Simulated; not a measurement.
## Input and output of a self-consistent single point for NbC (P6_3/mmc, 4 atoms in the cell) (unnamed code)

Computed with PBEsol, PAW files made with PBE (plane waves; the unnamed code).

This input was run:

Unnamed-code input:
```yaml
crystal:
  lattice:
    - [3.688973, 0.000000, 0.000000]
    - [-1.844487, 3.194745, 0.000000]
    - [0.000000, 0.000000, 4.439942]
  atoms:
    - { symbol: Nb, position: [0.333333, 0.666667, 0.250000] }
    - { symbol: Nb, position: [0.666667, 0.333333, 0.750000] }
    - { symbol: C, position: [0.333333, 0.666667, 0.750000] }
    - { symbol: C, position: [0.666667, 0.333333, 0.250000] }
basis:
  ecutwfc: 30.9 Ry
kpoints:
  mp_grid: { grid: [8, 8, 6] }
hamiltonian:
  xc: pbesol
  pseudopotentials: { paw: { folder: ./paw }, kind: paw }
scf:
  occupations: { method: fermi_dirac, width: 0.01 Ry }
output:
  forces: true
  eigenvalues: true
  stress: true
```

Output (repeated stretches shortened):

```
WARN the atoms were moved onto the symmetric positions of the space group found under crystal.symmetry.tolerance 1.0e-5 (fractional …
WARN dft: RAYON_NUM_THREADS=1 ignored (pool sized by the plan → 1); use --threads N
Pseudopotentials: kind: paw
Pseudopotential: Nb, paw, valence charge 13
Pseudopotential: C, paw, valence charge 4
Crystal: 4 atoms, lattice volume = 52.326 Å³
Basis set: ecut = 420.4159175005146 eV, 1035 PW (Γ), exchange–correlation on 50×50×60 points (8 copies of the dense FFT grid, shifted against one another)
Bands: 21, of which v1, the nominal top of the filled ones, is band 17 counted from 1 (16 counted from 0)
Symmetry: 24 space group operations
Space group: P63/mmc (ITA 194), of the structure as read, at distance tolerance 3.7e-5 Å
k-points: 40 of 384
PAW frozen core: Nb, regenerated for the run's functional, and the local potential with it
PAW frozen core: C, regenerated for the run's functional, and the local potential with it
Initial density: superposition of atomic densities (chi_scale 0.1, normalization cell, long waves kept (reshape's long-wave potential 0.00 eV rms))
Initial wavefunctions: pseudopotential atomic-orbital guess
Eigensolver: davidson
Functional: x = pbesol(κ = 0.804, μ = 0.12345679012345678), c = pbesol(β = 0.046)
SCF iter   1: F=—  HF=-9490.618033 eV  |F-HF|=—  |Δ(HF+E_count)|=         —  Δρ=1.53e-1  dr2=1.81e1  ethr=3.10e-3  ⟨swp⟩=5.0  Hψ=3746  notcnv=0
all-band conjugate gradients solve this SCF's bands
preconditioner: auto → Kerker (q_TF=auto, 2.539 Å⁻¹)
SCF iter   2: F=—  HF=-9486.297909 eV  |F-HF|=—  |Δ(HF+E_count)|=    4.32e0  Δρ=4.33e-2  dr2=9.31e-1  ethr=3.10e-3  ⟨swp⟩=3.0  Hψ=1971  notcnv=0
SCF iter   3: F=—  HF=-9486.109523 eV  |F-HF|=—  |Δ(HF+E_count)|=   1.88e-1  Δρ=2.22e-2  dr2=1.61e-1  ethr=2.74e-3  ⟨swp⟩=2.0  Hψ=1271  notcnv=0
SCF iter   4: F=—  HF=-9486.077977 eV  |F-HF|=—  |Δ(HF+E_count)|=   3.15e-2  Δρ=3.29e-3  dr2=1.04e-2  ethr=4.74e-4  ⟨swp⟩=2.4  Hψ=1196  notcnv=0
SCF iter   5: F=—  HF=-9486.076311 eV  |F-HF|=—  |Δ(HF+E_count)|=   1.67e-3  Δρ=1.17e-3  dr2=1.05e-3  ethr=3.06e-5  ⟨swp⟩=2.0  Hψ=1167  notcnv=0
SCF iter   6: F=—  HF=-9486.076135 eV  |F-HF|=—  |Δ(HF+E_count)|=   1.76e-4  Δρ=3.38e-4  dr2=8.46e-5  ethr=3.10e-6  ⟨swp⟩=2.1  Hψ=1143  notcnv=0
SCF iter   7: F=—  HF=-9486.076080 eV  |F-HF|=—  |Δ(HF+E_count)|=   5.50e-5  Δρ=3.93e-5  dr2=4.46e-7  ethr=2.49e-7  ⟨swp⟩=2.1  Hψ=1206  notcnv=0
SCF iter   8: F=-9486.076080 eV  HF=-9486.076080 eV  |F-HF|=1.21e-8  |Δ(HF+E_count)|=   2.67e-7  Δρ=6.14e-6  dr2=2.21e-8  ethr=2.94e-10  ⟨swp⟩=6.3  Hψ=3979  notcnv=0
SCF 1 converged in 8 iterations: F = -9486.076080 eV  dr2 = 2.21e-8
SCF converged after 8 iterations
Free energy (F): -9486.076080 eV
Harris-Foulkes:  -9486.076080 eV  (|F-HF|=1.21e-8)
Internal energy: -9485.969063 eV  (E = F + TS)
E sigma→0 (E₀):  -9486.022572 eV
Entropy (-TS):   -0.107017 eV (-26.754 meV/atom)
Fermi energy:    15.238317 eV
--- Per-component energies (eV) ---
  E_band       = -170.799841
  E_kinetic    = 918.651139
  E_local      = -1720.012127  (includes V_loc(G=0)·N_el)
  E_nonlocal   = 237.143441
  E_hartree    = 580.953833
  E_xc         = -423.825250
  E_vxc        = -517.274515  (∫ρ·V_xc dr)
  E_paw        = -6243.425904  (= ΣΔE_a)
  E_vpaw       = -251.220249  (= ΣTr[D̂ρ^β])
  E_aug_tail   = 0.000106  (compensation charges beyond the density's cutoff)
  E_ewald      = -2835.873920
  E_core_change = 0.419620  (= ΣΔE_core)
  E_smearing   = -0.107017  (= −TS)
  E_closure    = 0.000000  (closes the sum)
  Σ components = -9486.076080   (vs F -9486.076080, Δ=0.00e0)
--- Forces (eV/Å), atoms counted from 1 ---
  atom   1  Nb     0.00000000    -0.00000000     0.00000000
   [... zero for the other atoms too ...]
  max |Σ_I F_I| component: 5.55e-17 eV/Å
--- Stress (GPa, compression-positive) ---
       -1.360516      -0.000000       0.000000
        0.000000      -1.360516       0.000000
        0.000000       0.000000      -6.279929
  P = ⅓ Tr σ = -3.0003 GPa (-30.003 kbar)
  The stress holds the Pulay correction. Without it, at fixed plane waves, as pw.x and ABINIT print it: P = -3.1188 GPa
--- Band table (eV; the first three rows and the last of 40) ---
  k-point 0: bands = ["-39.9451", "-39.7926", "-16.4481", "-16.1325", "-16.1325", "-15.8660", "-15.8660", "-15.6872", "2.8384", "3.9790", "10.6723", "10.6723", "10.9557", "10.9557", "12.3036", "14.1435", "14.1435", "15.4258", "15.6763", "17.4902", "17.4902"]
  k-point 1: bands = ["-39.9350", "-39.8029", "-16.4027", "-16.1147", "-16.1147", "-15.8839", "-15.8839", "-15.7445", "3.0750", "4.1124", "10.5184", "10.5184", "10.8050", "10.8050", "11.7057", "13.4087", "14.6433", "14.6433", "16.9266", "17.6695", "17.6695"]
  k-point 2: bands = ["-39.9073", "-39.8311", "-16.2748", "-16.0659", "-16.0659", "-15.9327", "-15.9327", "-15.8958", "3.6734", "4.3541", "10.3056", "10.3056", "10.5018", "10.5018", "10.6828", "11.4944", "15.8073", "15.8073", "17.7453", "17.7599", "17.7599"]
  k-point 39: bands = ["-39.8573", "-39.8573", "-16.4562", "-16.4562", "-16.0986", "-16.0986", "-15.7432", "-15.7432", "5.4390", "5.4390", "9.3980", "9.3980", "11.3741", "11.3741", "11.8209", "11.8209", "14.7032", "14.7032", "17.5113", "17.5113", "18.5482"]
```

The run converged in 8 iterations.

The starting cell comes from a database of computed structures (which also holds hypothetical and non-ambient phases and stackings), without a prior relaxation at this level. Its lattice was rescaled by a random factor within 2.5 % of one. Spin polarisation is off. With a pressure of about -3 GPa the cell is away from its equilibrium volume at this level. The unnamed code's pressure includes its estimate of the finite-basis (Pulay) stress.
